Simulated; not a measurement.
# Several settings converged on LiF (Fm-3m, 2 atoms in the cell)

```
LiF
1.0
    0.00000     2.02104     2.02104
    2.02104     0.00000     2.02104
    2.02104     2.02104     0.00000
Li F
1 1
Direct
  0.00000   0.00000   0.00000
  0.50000   0.50000   0.50000
```

Base method: PBE (plane waves, PAW).

Base settings: basis.ecutwfc = 30.9 Ry; kpoints.mp_grid.grid = 10 10 10; hamiltonian.xc = pbe; hamiltonian.pseudopotentials = {kind: paw} (the program's default PAW files); scf.occupations.method = fermi_dirac; scf.occupations.width = 0.0037 Ry.

The count of work is k-points × plane waves × bands × iterations; it is no time. Core times come from one kind of shared machine, to one figure; runs under 30 s give none.

**Zone-centre phonons against the SCF threshold**

In this ladder: scf.occupations.method = fixed; scf.occupations.width = default; phonons.method = dfpt; phonons.dielectric = true; phonons.rigid_motions = translations.

The mesh stays at the base's, so the ladder's end is converged at best in this setting alone.

Only quantities that move along the ladder and can be compared are tabulated.

ε∞ and Born charges come from denser meshes that the program picks itself.

| scf.convergence.dr2_threshold | largest Born charge (mean of the diagonal) (e) |
|---|---|
| 0.001 eV | 1.063 |
| 1e-05 eV | 1.051 |
| 1e-07 eV | 1.052 |
| 1e-09 eV | 1.052 |
| 1e-11 eV | 1.052 |

Coarsest scf.convergence.dr2_threshold that holds the largest Born charge (mean of the diagonal) within 0.01 e of the last step, with all finer ones: 1e-05 eV; the step before is off by 0.011 e.

**The size of the supercell around a displaced atom**

On LiF (Fm-3m, 4 atoms in the cell), and larger cells.

Steps: 2 x 1 x 1 supercell, one F atom moved by 0.02 angstrom along z; 2 x 2 x 1 supercell, one F atom moved by 0.02 angstrom along z; and so on, with the mesh thinned in proportion.

Only quantities that move along the ladder and can be compared are tabulated.

```csv
atoms,largest change of a force by the displacement (eV/Å),count of work / last,core time / last (rough)
4,0.0754,0.024,–
8,0.1048,0.036,–
16,0.1008,0.048,–
24,0.1036,0.31,0.1
36,0.1065,0.36,0.2
54,0.1065,0.39,0.2
128,0.1076,1.0,1
```

State of the largest change of a force by the displacement at the end of the ladder: still drifting one way, by 0.0011 eV/Å over the last two steps, so the last step is no safe reference.

On the base run: the starting cell has typed, rounded lattice constants, without a prior relaxation at this level. Its lattice was rescaled by up to half a per cent.

Keys are those of the program.
